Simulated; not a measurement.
Start of a relaxation of MoSe2 on TaS2 (TaS2 trigonal-prismatic (1H); MoSe2 trigonal-prismatic (1H); facing atoms over hollows or bridges; layers strained to one cell):

```
CELL_PARAMETERS angstrom
      3.31285     0.00000     0.00000
     -1.65642     2.86901     0.00000
      0.00000     0.00000    27.58000
ATOMIC_POSITIONS crystal
  S  0.66667 0.33333 0.32632
  Ta 0.33333 0.66667 0.38325
  S  0.66667 0.33333 0.44017
  Se 0.33333 0.66667 0.55257
  Mo 0.00000 0.00000 0.61313
  Se 0.33333 0.66667 0.67368
```

Computed with PBE+D3(BJ) (plane waves to 420 eV, PAW). Scalar-relativistic, without spin–orbit coupling; the runs are not spin-polarised. Its k-point mesh 15×15×1, Fermi–Dirac width 0.05 eV. A dipole correction is on.

Held fixed: the whole cell; free forces relaxed under 0.012 eV/Å.

**Question.** What does it relax into, and how much energy is released?

**Answer.** The energy falls by 0.010 eV, and the end has space group P3m1, which the start had and the run cannot lower; the largest move of an atom within the cell is 0.106 Å (Se6).

```
CELL_PARAMETERS angstrom
      3.31285     0.00000     0.00000
     -1.65642     2.86901     0.00000
      0.00000     0.00000    27.58000
ATOMIC_POSITIONS crystal
  S  0.66667 0.33333 0.33009
  Ta 0.33333 0.66667 0.38692
  S  0.66667 0.33333 0.44359
  Se 0.33333 0.66667 0.54925
  Mo 0.00000 0.00000 0.60944
  Se 0.33333 0.66667 0.66983
```
